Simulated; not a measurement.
# Short convergence ladders for a (001) slab of YSF (cut from a parent of space group no. 129; 6 atoms in the cell)

```
YFS
1.0
    3.79185     0.00000     0.00000
    0.00000     3.79185     0.00000
    0.00000     0.00000    18.86339
Y S F
2 2 2
Direct
  0.00000   0.50000   0.58265
  0.50000   0.00000   0.41735
  0.00000   0.50000   0.37109
  0.50000   0.00000   0.62891
  0.00000   0.00000   0.50000
  0.50000   0.50000   0.50000
```

Base method: PBEsol, default PAW files made with PBE (plane waves).

Base settings: basis.ecutwfc = 30.9 Ry; kpoints.mp_grid.grid = 6 6 1; hamiltonian.xc = pbesol; hamiltonian.pseudopotentials = {kind: paw} (the program's default PAW files); scf.occupations.method = fermi_dirac; scf.occupations.width = 0.0037 Ry.

The count of work is k-points × plane waves × bands × iterations; it is no time. 

**The k-point mesh**

Only quantities that move along the ladder and can be compared are tabulated.

```tsv
kpoints.mp_grid.grid	free energy less the last step's (meV/atom)	largest difference of a force vector from the last step's (eV/Å)	gap on the mesh (eV)	count of work / last
2 2 1	89.97	0.124	1.837	0.067
3 3 1	9.66	0.025	1.920	0.067
4 4 1	2.66	0.007	1.812	0.13
5 5 1	0.63	0.002	1.836	0.13
6 6 1	0.21	0.001	1.795	0.22
8 8 1	0.01	0.000	1.818	0.33
9 9 1	0.01	0.000	1.806	0.33
10 10 1	0.00	0.000	1.794	0.47
12 12 1	0.00	0.000	1.796	0.62
14 14 1	0.01	0.000	1.798	0.80
16 16 1	0.00	0.000	1.793	1.0
```

Coarsest kpoints.mp_grid.grid that holds the free energy within 2 meV/atom of the last step, with all finer ones: 5 5 1, at 0.13 of the last step's count of work; the step before is off by 2.7 meV/atom.

Coarsest kpoints.mp_grid.grid that holds the forces within 0.02 eV/Å of the last step, with all finer ones: 4 4 1, at 0.13 of the last step's count of work; the step before is off by 0.025 eV/Å.

The gap on the mesh jumps up and down from mesh to mesh; it is no smooth measure of convergence.

**The depth of the slab**

The mesh stays at the base's, so the ladder's end is converged at best in this setting alone.

Only quantities that move along the ladder and can be compared are tabulated.

| atoms | gap on the mesh (eV) | count of work / last |
|---|---|---|
| 6 | 1.795 | 0.10 |
| 12 | 1.372 | 0.32 |
| 18 | 1.316 | 0.62 |
| 24 | 1.292 | 1.0 |

Smallest size that holds the gap on the mesh within 0.05 eV of the last step, with all finer ones: 18; the step before is off by 0.080 eV.

On the base run: the starting cell comes from a database of computed structures (which also holds hypothetical and non-ambient phases and stackings), without a prior relaxation at this level. The slab is cut from that crystal, and its faces are unrelaxed. Its lattice was rescaled by up to half a per cent. Spin polarisation is off, though cut faces can carry moments; a gap of a slab can lie between surface states.

Keys are those of the program.
